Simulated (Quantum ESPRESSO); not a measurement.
# Quantum ESPRESSO run on CoNiSe4 (P2_1/c, 12 atoms in the cell): self-consistent single point

Computed with PBEsol, PSlibrary PAW (PBE) pseudopotentials (plane waves; Quantum ESPRESSO).

The input file:

```fortran
&control
 calculation = 'scf'
 prefix = 'scf'
 outdir = './tmp'
 pseudo_dir = './'
 tprnfor = .true.
 tstress = .true.
/
&system
 ibrav = 0
 celldm(1) = 11.145907039
 nat = 12
 ntyp = 3
 ecutwfc = 50
 ecutrho = 300
 occupations = 'smearing'
 smearing = 'gauss'
 degauss = 0.0073499
 input_dft = 'pbesol'
/
&electrons
 conv_thr = 1.0d-10
 mixing_beta = 0.4
/
ATOMIC_SPECIES
Co    58.9332  Co.pbe-n-kjpaw_psl.1.0.0.UPF
Ni    58.6934  Ni.pbe-n-kjpaw_psl.1.0.0.UPF
Se    78.9710  Se.pbe-n-kjpaw_psl.1.0.0.UPF
CELL_PARAMETERS alat
   1.000000000     0.000000000     0.000000000
   0.000000000     0.997333067     0.000000000
  -0.011994588     0.000000000     0.995953653
ATOMIC_POSITIONS crystal
Co    0.500000000    0.000000000    0.500000000
Co    0.500000000    0.500000000    0.000000000
Ni    0.000000000    0.000000000    0.000000000
Ni    0.000000000    0.500000000    0.500000000
Se    0.128280000    0.380130000    0.880340000
Se    0.871720000    0.619870000    0.119660000
Se    0.871720000    0.880130000    0.619660000
Se    0.128280000    0.119870000    0.380340000
Se    0.381470000    0.627370000    0.371770000
Se    0.618530000    0.372630000    0.628230000
Se    0.618530000    0.127370000    0.128230000
Se    0.381470000    0.872630000    0.871770000
K_POINTS automatic
4 4 4  0 0 0
```

Output, abridged:

```
     file Co.pbe-n-kjpaw_psl.1.0.0.UPF: wavefunction(s)  4S 3D renormalized
     file Ni.pbe-n-kjpaw_psl.1.0.0.UPF: wavefunction(s)  4S 3D renormalized
     file Se.pbe-n-kjpaw_psl.1.0.0.UPF: wavefunction(s)  4S renormalized

     Message from routine setup:
     using ibrav=0 with symmetry is DISCOURAGED, use correct ibrav instead
     G-vector sticks info
     --------------------
     sticks:   dense  smooth     PW     G-vecs:    dense   smooth      PW
     Sum        2961    1977    561               120761    65655   10009

     bravais-lattice index     =            0
     lattice parameter (alat)  =      11.1459  a.u.
     unit-cell volume          =    1375.3892 (a.u.)^3
     number of atoms/cell      =           12
     number of atomic types    =            3
     number of electrons       =        86.00
     number of Kohn-Sham states=           52
     kinetic-energy cutoff     =      50.0000  Ry
     charge density cutoff     =     300.0000  Ry
     scf convergence threshold =      1.0E-10
     mixing beta               =       0.4000
     number of iterations used =            8  plain     mixing
     Exchange-correlation= PBESOL
                           (   1   4  10   8   0   0   0)

     crystal axes: (cart. coord. in units of alat)
               a(1) = (   1.000000   0.000000   0.000000 )
               a(2) = (   0.000000   0.997333   0.000000 )
               a(3) = (  -0.011995   0.000000   0.995954 )

     reciprocal axes: (cart. coord. in units 2 pi/alat)
               b(1) = (  1.000000 -0.000000  0.012043 )
               b(2) = (  0.000000  1.002674 -0.000000 )
               b(3) = (  0.000000  0.000000  1.004063 )

     ./Co.pbe-n-kjpaw_psl.1.0.0.UPF
     Pseudo is Projector augmented-wave + core cor, Zval =  9.0
     Shape of augmentation charge: PSQ
     Using radial grid of 1193 points,  6 beta functions with:
     Q(r) pseudized with 0 coefficients

     ./Ni.pbe-n-kjpaw_psl.1.0.0.UPF
     Pseudo is Projector augmented-wave + core cor, Zval = 10.0
     Shape of augmentation charge: PSQ
     Using radial grid of 1195 points,  6 beta functions with:
     Q(r) pseudized with 0 coefficients

     ./Se.pbe-n-kjpaw_psl.1.0.0.UPF
     Pseudo is Projector augmented-wave + core cor, Zval =  6.0
     Shape of augmentation charge: PSQ
     Using radial grid of 1211 points,  4 beta functions with:
     Q(r) pseudized with 0 coefficients

     atomic species   valence    mass     pseudopotential
     Co                9.00    58.93320     Co( 1.00)
     Ni               10.00    58.69340     Ni( 1.00)
     Se                6.00    78.97100     Se( 1.00)

      4 Sym. Ops., with inversion, found ( 2 have fractional translation)

   Cartesian axes

     site n.     atom                  positions (alat units)
         1        Co     tau(   1) = (   0.4940027   0.0000000   0.4979768  )
         2        Co     tau(   2) = (   0.5000000   0.4986665   0.0000000  )
         3        Ni     tau(   3) = (   0.0000000   0.0000000   0.0000000  )
         4        Ni     tau(   4) = (  -0.0059973   0.4986665   0.4979768  )
         5        Se     tau(   5) = (   0.1177207   0.3791162   0.8767778  )
         6        Se     tau(   6) = (   0.8702847   0.6182168   0.1191758  )
         7        Se     tau(   7) = (   0.8642874   0.8777828   0.6171526  )
         8        Se     tau(   8) = (   0.1237180   0.1195503   0.3788010  )
         9        Se     tau(   9) = (   0.3770108   0.6256968   0.3702657  )
        10        Se     tau(  10) = (   0.6109946   0.3716362   0.6256880  )
        11        Se     tau(  11) = (   0.6169919   0.1270303   0.1277111  )
        12        Se     tau(  12) = (   0.3710135   0.8703028   0.8682425  )

     number of k points=    30  Gaussian smearing, width (Ry)=  0.0073
                       cart. coord. in units 2pi/alat
        k(    1) = (   0.0000000   0.0000000   0.0000000), wk =   0.0312500
        k(    2) = (   0.0000000   0.0000000   0.2510157), wk =   0.0625000
        k(    3) = (   0.0000000   0.0000000  -0.5020314), wk =   0.0312500
   [... 27 lines left out ...]

     Dense  grid:   120761 G-vectors     FFT dimensions: (  64,  64,  64)

     Smooth grid:    65655 G-vectors     FFT dimensions: (  54,  54,  50)

     Initial potential from superposition of free atoms

     starting charge      85.9984, renormalised to      86.0000

     Self-consistent Calculation

     iteration #  1     ecut=    50.00 Ry     beta= 0.40
     Davidson diagonalization with overlap
     ethr =  1.00E-02,  avg # of iterations =  2.0

     total energy              =   -2171.78992496 Ry
     estimated scf accuracy    <       4.47248464 Ry

     iteration #  2     ecut=    50.00 Ry     beta= 0.40
     Davidson diagonalization with overlap
     ethr =  5.20E-03,  avg # of iterations =  4.7

     total energy              =   -2170.24949277 Ry
     estimated scf accuracy    <      54.58687571 Ry

     iteration #  3     ecut=    50.00 Ry     beta= 0.40
     Davidson diagonalization with overlap
     ethr =  5.20E-03,  avg # of iterations =  3.0

     total energy              =   -2171.57098699 Ry
     estimated scf accuracy    <      68.79028452 Ry

   [... 15 blocks of this kind left out ...]

     iteration # 19     ecut=    50.00 Ry     beta= 0.40
     Davidson diagonalization with overlap
     ethr =  3.02E-12,  avg # of iterations =  4.0

     total energy              =   -2174.06551593 Ry
     estimated scf accuracy    <          1.8E-10 Ry

     iteration # 20     ecut=    50.00 Ry     beta= 0.40
     Davidson diagonalization with overlap
     ethr =  2.07E-13,  avg # of iterations =  3.8

     End of self-consistent calculation

          k = 0.0000 0.0000 0.0000 (  8245 PWs)   bands (ev):

    -6.4024  -4.4783  -4.4447  -4.3789  -3.2363  -3.2055  -3.1918  -2.0926
     3.5381   3.6330   3.7043   4.1797   4.1901   4.2094   4.4623   4.6668
     4.8336   5.0069   5.0267   5.9976   6.0913   6.1153   6.1292   6.3439
     6.3657   7.4582   7.5292   7.5641   7.9158   7.9693   7.9977   8.1243
     8.1891   8.2650   8.3262   8.3686   8.4274   8.4748   8.5563   8.5934
     9.3595   9.4709   9.5043   9.5355  11.1934  11.2531  11.4653  11.8131
    11.8331  11.8691  12.0361  12.1095

          k = 0.0000 0.0000 0.2510 (  8233 PWs)   bands (ev):

    -6.2050  -4.8997  -4.4091  -4.4006  -3.1571  -3.0924  -3.0504  -2.3177
     3.2493   3.3975   3.5060   3.7688   4.1196   4.1734   4.6520   5.1191
     5.2989   5.3519   5.4854   5.8689   5.9818   6.2721   6.3212   6.4340
     6.6861   7.0200   7.1004   7.7298   7.9595   8.0440   8.1791   8.2306
     8.2360   8.2607   8.3518   8.3538   8.4672   8.5165   8.5921   8.7562
     9.4095   9.4931   9.5647  10.0030  10.8359  11.1008  11.2895  11.3358
    11.5115  11.7221  11.8436  12.0472

   [... 28 blocks of this kind left out ...]

     the Fermi energy is     9.9953 ev

!    total energy              =   -2174.06551593 Ry
     estimated scf accuracy    <          9.6E-12 Ry
     smearing contrib. (-TS)   =      -0.00303746 Ry
     internal energy E=F+TS    =   -2174.06247847 Ry

     The total energy is F=E-TS. E is the sum of the following terms:
     one-electron contribution =     -58.31728965 Ry
     hartree contribution      =     111.89717599 Ry
     xc contribution           =    -198.54836624 Ry
     ewald contribution        =    -365.00288834 Ry
     one-center paw contrib.   =   -1664.09111023 Ry

     convergence has been achieved in  20 iterations

     Forces acting on atoms (cartesian axes, Ry/au):

     atom    1 type  1   force =     0.00000000    0.00000000    0.00000000
     atom    2 type  1   force =     0.00000000    0.00000000    0.00000000
     atom    3 type  2   force =     0.00000000    0.00000000    0.00000000
     atom    4 type  2   force =     0.00000000   -0.00000000    0.00000000
     atom    5 type  3   force =     0.00278947   -0.00323397   -0.00331207
     atom    6 type  3   force =    -0.00278947    0.00323397    0.00331207
     atom    7 type  3   force =    -0.00278947   -0.00323397    0.00331207
     atom    8 type  3   force =     0.00278947    0.00323397   -0.00331207
     atom    9 type  3   force =    -0.00323851    0.00319876   -0.00345517
     atom   10 type  3   force =     0.00323851   -0.00319876    0.00345517
     atom   11 type  3   force =     0.00323851    0.00319876    0.00345517
     atom   12 type  3   force =    -0.00323851   -0.00319876   -0.00345517

     Total force =     0.015731     Total SCF correction =     0.000002

          total   stress  (Ry/bohr**3)                   (kbar)     P=      -47.90
  -0.00032956   0.00000000   0.00000280          -48.48        0.00        0.41
   0.00000000  -0.00032682   0.00000000            0.00      -48.08        0.00
   0.00000280   0.00000000  -0.00032039            0.41        0.00      -47.13

   JOB DONE.
```

The run converged in 20 iterations.

The starting cell comes from a database of computed structures (which also holds hypothetical and non-ambient phases and stackings), without a prior relaxation at this level. Spin polarisation is off, so a magnetic state, if there is one, cannot be reached. With a pressure of about -5 GPa the cell is away from its equilibrium volume at this level.

Cost on one core of a shared machine: roughly 8 min.
